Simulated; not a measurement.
Starting geometry of a relaxation of a model of amorphous silicon oxynitride (Si₃₀N₃₈O₃), as a machine-learned potential (CHGNet) left it. It is a model cell: composition and starting density were chosen by hand, and all elements were melted together.

```
CELL_PARAMETERS angstrom
      9.30772     0.00000     0.00000
      0.00000     9.30772     0.00000
      0.00000     0.00000     9.30772
ATOMIC_POSITIONS crystal
  Si 0.44421 0.38482 0.39034
  Si 0.28572 0.25439 0.03037
  Si 0.66960 0.54729 0.18358
  Si 0.55674 0.07763 0.53166
  Si 0.22931 0.76569 0.33324
  Si 0.36078 0.94966 0.19820
  Si 0.93236 0.60553 0.35342
  Si 0.20118 0.50825 0.18483
  Si 0.58995 0.72559 0.84857
  Si 0.02711 0.19830 0.84157
  Si 0.58924 0.44861 0.97885
  Si 0.08887 0.90909 0.83475
  Si 0.03144 0.10817 0.59521
  Si 0.95142 0.00566 0.11119
  Si 0.20469 0.76100 0.01515
  Si 0.05402 0.27699 0.31270
  Si 0.77433 0.52061 0.73012
  Si 0.83751 0.82487 0.59981
  Si 0.29312 0.08924 0.46547
  Si 0.34589 0.60233 0.61346
  Si 0.02039 0.64414 0.67779
  Si 0.68614 0.84167 0.28868
  Si 0.75601 0.37106 0.40464
  Si 0.39943 0.87828 0.74918
  Si 0.53959 0.00983 0.02855
  Si 0.12363 0.48486 0.85665
  Si 0.80061 0.23288 0.08036
  Si 0.57590 0.24140 0.85368
  Si 0.75626 0.25334 0.63065
  Si 0.83407 0.04314 0.37662
  N  0.60686 0.43131 0.31778
  N  0.45395 0.70043 0.72071
  N  0.74741 0.40735 0.08560
  N  0.92741 0.67249 0.52085
  N  0.18578 0.56272 0.69546
  N  0.54725 0.92652 0.19682
  N  0.25379 0.83814 0.85556
  N  0.67875 0.90760 0.47215
  N  0.92853 0.41713 0.34559
  N  0.16401 0.30923 0.89229
  N  0.94768 0.51925 0.80073
  N  0.92639 0.14023 0.97933
  N  0.93840 0.97610 0.51290
  N  0.65445 0.41017 0.81845
  N  0.82916 0.93304 0.22614
  N  0.09919 0.63878 0.28219
  N  0.30790 0.77729 0.16207
  N  0.93002 0.15942 0.23849
  N  0.17297 0.32304 0.17639
  N  0.12015 0.06755 0.75207
  N  0.74525 0.42634 0.57587
  N  0.44135 0.33786 0.95996
  N  0.92382 0.22647 0.69022
  N  0.05558 0.88395 0.02241
  N  0.76886 0.66935 0.27282
  N  0.35754 0.08091 0.06650
  N  0.24652 0.95711 0.34279
  N  0.53880 0.90205 0.87926
  N  0.72938 0.70417 0.72987
  N  0.97929 0.81291 0.73405
  N  0.61143 0.15985 0.69411
  N  0.58301 0.62514 0.02213
  N  0.73297 0.18685 0.44835
  N  0.39475 0.99719 0.60237
  N  0.18084 0.57650 0.00938
  N  0.65399 0.14654 0.00077
  N  0.13703 0.19847 0.46802
  N  0.43879 0.19594 0.41712
  O  0.41424 0.45257 0.55131
  O  0.30828 0.70768 0.47673
  O  0.35161 0.48953 0.27798
```

All values below come from PBE, scalar-relativistic without spin-orbit coupling (plane waves to 420 eV, PAW). Sampling: the zone centre alone; Fermi-Dirac width 0.02 eV; no spin polarisation. The cell is held.

Bonds are counted up to Si-Si 2.60 Å, Si-N 2.38 Å, Si-O 2.12 Å, N-N 1.70 Å, N-O 1.64 Å, O-O 1.58 Å. Two cations that share two anions don't count as bonded, nor two that share one unless they lie closer than Si-Si 2.38 Å.

### Question
What does the relaxation do?

### Answer
The energy falls by 8 meV/atom in 9 steps, and the largest force component goes from 1.01 to 0.022 eV/Å. Self-consistency was reached. Stress components of up to 7.4 GPa stay. Mean coordination at one set of cut-offs (metal atoms count anions alone where O, N, F or Cl are present): Si 4.10 to 4.10, N 3.08 to 3.08, O 2.00 to 2.00.

### Question
Which 6 atoms move most, and how (Å, apart from the cell's own change and a common shift)?

### Answer

```json
[
 {"atom": "N38", "dx": "-0.19", "dy": "0.22", "dz": "-0.18"},
 {"atom": "Si18", "dx": "0.18", "dy": "-0.07", "dz": "0.15"},
 {"atom": "N60", "dx": "0.19", "dy": "-0.07", "dz": "0.00"},
 {"atom": "N43", "dx": "-0.16", "dy": "-0.02", "dz": "0.09"},
 {"atom": "Si21", "dx": "0.16", "dy": "-0.07", "dz": "-0.03"},
 {"atom": "N44", "dx": "0.13", "dy": "-0.09", "dz": "0.00"}
]
```
